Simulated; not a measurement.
Antifluorite Li2S, treated with r²SCANh (plane waves, PAW).

Settings: plane-wave cutoff 600 eV, 8×8×8 k mesh, scalar-relativistic PAW data made under PBE.

Computed at the level's own relaxed cell.

### Question
Estimate the Poisson ratio, Voigt–Reuss–Hill shear modulus (Hill average), Voigt–Reuss–Hill bulk modulus, elastic constant C11, elastic constant C12 and elastic constant C44 that the calculation returns.

### Answer

- Poisson ratio: 0.175
- Voigt–Reuss–Hill shear modulus (Hill average): 35.6 GPa
- Voigt–Reuss–Hill bulk modulus: 42.9 GPa
- elastic constant C11: 89.2 GPa
- elastic constant C12: 19.8 GPa
- elastic constant C44: 36.2 GPa

Elastic constants are with the ions relaxed.

Static lattice: no zero-point or thermal effects.

The program is an electronic-structure code.
